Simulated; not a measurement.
For Y₂C (R-3m, No. 166), PBE-D3(BJ) (plane waves, PAW) gives:

```
Property               Result
-------------------  --------
lattice parameter a   3.575 Å
c axis length        18.131 Å
```

**Question.** What does r²SCAN+rVV10 (PAW) give for the same quantities?

**Answer.** 
- lattice constant a: 3.609 Å (increases by 1.0 %)
- lattice parameter c: 18.304 Å (grows by 1.0 %)

Changes are worked out from the printed values.

Unless a cell is named, each level is at its own relaxed cell (PBE-D3(BJ) 22.30, r²SCAN+rVV10 22.94 Å³/atom).

The program's density-functional and Hartree–Fock values are scalar-relativistic unless marked +SOC, with PAW data made under PBE.
